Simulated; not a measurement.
Input for Ti-slab alone, frozen as in the stack:

Input:
```yaml
crystal:
  lattice:
    - [2.879219923, 0.0, 0.0]
    - [-1.439609961, 2.493477596, 0.0]
    - [0.0, 0.0, 34.113]
  atoms:
    - { symbol: Ti, position: [0.333333333, 0.666666667, 0.268592932] }
    - { symbol: Ti, position: [0.666666667, 0.333333333, 0.332460348] }
    - { symbol: Ti, position: [0.333333333, 0.666666667, 0.401346926] }
    - { symbol: Ti, position: [0.666666667, 0.333333333, 0.467925937] }
  symmetry: { detect: true }
basis:
  ecutwfc: 420
  ecutrho_ratio: 4
  xc_grid: 2
kpoints:
  mp_grid: { grid: [18, 18, 1] }
hamiltonian:
  xc: pbe
  dispersion: d3bj
  pseudopotentials: { kind: paw }
scf:
  n_extra_bands: 15
  occupations: { method: fermi_dirac, width: 0.05 }
output:
  forces: true
  eigenvalues: true
efield:
  axis: 3
  dipole_correction: true
```

Computed with PBE+D3(BJ) (plane waves to 420 eV, PAW). No spin–orbit coupling; the runs are not spin-polarised. Its k-point mesh 18×18×1, Fermi–Dirac width 0.05 eV. A dipole correction is on.

Write the closing report of this run, without the band table and long remarks, to eight decimals at most.


```
SCF converged after 8 iterations
Free energy (F): -9998.689603 eV
Harris-Foulkes:  -9998.689603 eV  (|F-HF|=1.18e-7)
Internal energy: -9998.626426 eV  (E = F + TS)
E sigma→0 (E₀):  -9998.658015 eV
Entropy (-TS):   -0.063178 eV (-15.794 meV/atom)
Fermi energy:    0.615091 eV
Dipole field:    D = -0.001406 V/Å  (p = -0.001903 e·Å, saw-weighted, corrected)
Work function:   Φ+ = 4.5600 eV   Φ− = 4.5120 eV
Levels:          The Fermi level and band energies are counted from a zero that moves with the ramp; work functions are not
--- Per-component energies (eV) ---
  E_band       = -1238.452154
  E_kinetic    = 1091.955578
  E_local      = -93241.636253  (includes V_loc(G=0)·N_el)
  E_nonlocal   = 34.587406
  E_hartree    = 46024.536969
  E_xc         = -389.076204
  E_vxc        = -486.671750  (∫ρ·V_xc dr)
  E_paw        = -4191.668819  (= ΣΔE_a)
  E_vpaw       = -685.753297  (= ΣTr[D̂ρ^β])
  E_aug_tail   = 0.000463  (compensation charges beyond the density's cutoff)
  E_efield     = 0.000001  (sawtooth field / dipole correction)
  E_vefield    = -0.001558  (∫n·V_field dr)
  E_ewald      = 40674.558681
  E_disp       = -1.884248  (pairwise vdW)
  E_smearing   = -0.063178  (= −TS)
  E_closure    = 0.000000  (closes the sum)
  Σ components = -9998.689603   (vs F -9998.689603, Δ=0.00e0)
--- Forces (eV/Å), atoms counted from 1 ---
  atom   1  Ti    0.00000000    0.00000000     0.01298959
  atom   2  Ti     0.00000000     0.00000000    -0.11778052
  atom   3  Ti    0.00000000    0.00000000     0.49595515
  atom   4  Ti     0.00000000     0.00000000    -0.39113738
  max |Σ_I F_I| component: 2.68e-5 eV/Å
```

Cost: about 26 core-seconds (a rough figure).
